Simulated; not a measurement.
## Response to strain in KTaO3

Take KTaO₃ in the cubic perovskite structure (space group Pm-3m, No. 221; a = 4.024 Å) as the base. Axes: x, y, z lie along the cube axes.

Strains are applied to the cell and any free atomic positions relax.

All numbers come from an electronic-structure code, PBE, PAW, cutoff 420 eV, no spin-orbit coupling.

Notes on the quantities. energy relative to the base: free energy F; pressure: mean of the normal stresses, compression positive.

```tsv
variant	smallest direct gap	energy relative to the base	band gap	pressure
base	2.78 eV	0 meV/atom	2.16 eV	0.01 GPa
tensor shear ε_xy = +0.67 %	2.73 eV	+0.8 meV/atom	2.14 eV	0.01 GPa
tensor shear ε_xy = +0.33 %	2.76 eV	+0.2 meV/atom	[?]	0.01 GPa
tensor shear ε_xy = +1.67 %	2.65 eV	+4.5 meV/atom	2.10 eV	0.05 GPa
tensor shear ε_xy = +1.00 %	[?]	+1.6 meV/atom	2.12 eV	0.02 GPa
tensor shear ε_xy = +2.00 %	[?]	+6.5 meV/atom	2.08 eV	0.07 GPa
```

**Question.** Some entries are withheld; estimate them.

**Answer.** 
- tensor shear ε_xy = +0.33 %, band gap: 2.15 eV
- tensor shear ε_xy = +1.00 %, smallest direct gap: 2.71 eV
- tensor shear ε_xy = +2.00 %, smallest direct gap: 2.62 eV

Spin-orbit coupling, missing from the scalar runs, can matter with Ta. No phonon test of stability was made.
